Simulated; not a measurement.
Partial pair distribution functions of a relaxed model of amorphous Si₁₈O₂₆C₁₂H₂₄, broadened by 0.06 Å; density 1.63 g/cm³. Computed with PBE, scalar-relativistic without spin-orbit coupling (plane waves to 420 eV, PAW). In the spin-polarised cell the level spacing at the Fermi energy can part levels of unlike spin.

A CHGNet melt-quench gave the starting glass, which DFT then relaxed. O atoms were pushed apart under 1.9 Å during the dynamics, to hinder bonds among them. The hot cell started wider than the set density and was brought back towards it in steps. It is the lowest in DFT energy of 2 quenches. It is a model cell: composition and starting density were chosen by hand, and all elements were melted together. No dispersion term was used. Its density started from a set value of 1.50 and ended at 1.63 g/cm³. The simulated quench (nominally 500 K/ps over its main leg) is rapid and tends to freeze in more defects than a deposited or slowly cooled glass has. One small periodic cell is one sample of the glass; other quenches scatter about these values. The volume was free in the relaxation, at fixed shape. Stress components on the final sampling reach 1.1 GPa. The cell holds free molecules (1 H2).

```csv
r (Å),g Si-O,g Si-C,g Si-Si,g O-O
1.40,0.01,0.00,0.00,0.00
1.50,0.95,0.00,0.00,0.00
1.60,11.55,0.00,0.00,0.00
1.70,12.60,0.34,0.00,0.00
1.80,2.00,5.63,0.00,0.00
1.90,0.24,10.27,0.00,0.00
2.00,0.01,2.51,0.00,0.00
2.10,0.00,0.67,0.00,0.01
2.20,0.00,0.06,0.02,0.21
2.30,0.00,0.00,0.58,0.58
2.40,0.00,0.00,1.88,0.22
2.50,0.04,0.19,1.16,0.89
2.60,0.19,1.10,0.09,3.81
2.70,0.16,1.75,0.23,3.94
2.80,0.74,1.66,1.27,1.51
2.90,0.91,0.72,2.15,0.74
3.00,0.53,0.05,3.93,0.88
3.10,0.86,0.00,2.92,0.98
3.20,0.83,0.11,1.69,1.19
3.30,0.74,0.27,0.95,1.00
3.40,0.95,0.58,1.16,0.58
3.50,1.05,1.66,1.26,0.67
3.60,1.57,1.18,0.23,0.55
3.70,1.80,0.80,0.03,0.65
3.80,1.36,1.50,0.22,0.68
3.90,1.05,1.27,0.31,0.45
4.00,0.91,0.81,0.66,0.77
4.10,1.04,0.65,0.97,1.04
4.20,1.10,0.84,0.78,1.10
4.30,1.01,1.49,1.00,0.85
4.40,0.73,1.58,1.11,0.94
4.50,1.06,1.26,0.93,1.23
4.60,1.31,1.36,0.68,0.97
4.70,1.01,0.99,0.59,0.87
4.80,0.83,0.96,0.89,1.11
4.90,0.82,0.62,0.76,1.34
5.00,0.94,0.57,1.04,0.99
5.10,1.08,0.97,1.47,0.90
5.20,0.88,0.85,1.23,0.97
```

Within 2.00 Å each Si has 2.22 O neighbours on average.
